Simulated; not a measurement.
# Phonon-limited transport in K (Fm-3m)

Consider the following.

```
K
1.0
    0.00000     3.28837     3.28837
    3.28837     0.00000     3.28837
    3.28837     3.28837     0.00000
K
1
Direct
  0.00000   0.00000   0.00000
```

Computed with PBEsol, DFPT electron-phonon coupling, linearised Boltzmann equation (plane waves, PAW, scalar-relativistic). Cell: relaxed with this functional, without spin-orbit coupling.

```json
{
 "resistivity at 250 K": "4.4 μΩ·cm",
 "resistivity at 77 K": "1.22 μΩ·cm",
 "electron mean free path at 250 K (weighted by the current that each state carries)": "50 nm",
 "resistivity times mean free path for one path shared by all states (from the Fermi surface's area)": "22 ×10⁻¹⁶ Ω·m²",
 "electron-phonon coupling λ": "0.119",
 "transport coupling λ_tr": "0.079",
 "logarithmic_mean_phonon_energy": "6.9 meV",
 "density of states at the Fermi level": "0.38 states/(eV·spin·cell)",
 "drude_plasma_energy": "4.2 eV",
 "Hall coefficient at 250 K": "-44 ×10⁻¹¹ m³/C"
}
```

A metal at this level (no band gap). Only scattering by harmonic phonons is included (no impurities, grain boundaries, electron-electron scattering or thermal expansion). Spin-orbit coupling is left out. The run warned that the eigensolver left some states short of its tolerance. Halving the electron mesh (24x24x24) moves the resistivity by up to 4 % at 250 K, the mean free path by up to 3 %, the coupling by up to 5 %. Smearing 0.20 eV; phonons on a 4x4x4 q mesh, which this run doesn't test and which matters most at low temperature.

K (Fm-3m) is not the form stable at room temperature and pressure; it is a metastable, high-pressure, high- or low-temperature or hypothetical form.
